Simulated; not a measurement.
System: A-type hexagonal Ce2O3. Method: PBEsol (PAW).

Run with plane-wave cutoff 500 eV, 12×12×8 k mesh (along the axes of the cell as run), Fermi–Dirac smearing 0.05 eV, ferromagnetic order (both Ce moments parallel), scalar-relativistic PAW data made under PBE.

Cell (relaxed at this level):

```yaml
crystal:
  lattice:
    - [3.79055, 0.00000, 0.00000]
    - [-1.89528, 3.28271, 0.00000]
    - [0.00000, 0.00000, 5.94055]
  atoms:
    - { symbol: Ce, position: [0.33333, 0.66667, 0.24392] }
    - { symbol: Ce, position: [0.66667, 0.33333, 0.75608] }
    - { symbol: O, position: [0.00000, 0.00000, 0.00000] }
    - { symbol: O, position: [0.33333, 0.66667, 0.64201] }
    - { symbol: O, position: [0.66667, 0.33333, 0.35799] }
```

Give the computed magnetic moment (largest site, within a sphere).


magnetic moment (largest site, within a sphere): 0.78 μB

Note: the magnetic order was assumed, not searched for or taken from measurement; the relaxation could not lower the start's symmetry, so the cell can be a saddle point above a distorted one; the 4f shell is treated without U or exact exchange, so its levels and filling can be wrong.

Moments are spin moments.

Spin–orbit coupling is not included.

Static lattice: no zero-point or thermal effects.

Computing time: very roughly 7 core-minutes.

The program is an electronic-structure code.
